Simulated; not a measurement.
Start of a relaxation of a free linear chain of C atoms:

```yaml
crystal:
  lattice:
    - [11.00000, 0.00000, 0.00000]
    - [0.00000, 11.00000, 0.00000]
    - [0.00000, 0.00000, 2.56000]
  atoms:
    - { symbol: C, position: [0.50000, 0.50000, 0.00000] }
    - { symbol: C, position: [0.50000, 0.50000, 0.48000] }
```

Level of theory: PBE (plane waves to 420 eV, PAW). Mesh 1×1×118. No spin polarisation, so a magnetic state wasn't tested. Isolated but for its images some 11 Å away. A hypothetical model. Fermi–Dirac width 0.02 eV. Atoms and the period are free.

Question: What does it relax into, and how much energy is released?

Answer: The free energy falls by 0.029 eV a period.

```yaml
crystal:
  lattice:
    - [11.00000, 0.00000, 0.00000]
    - [0.00000, 11.00000, 0.00000]
    - [0.00000, 0.00000, 2.56627]
  atoms:
    - { symbol: C, position: [0.50000, 0.50000, 0.99370] }
    - { symbol: C, position: [0.50000, 0.50000, 0.48630] }
```
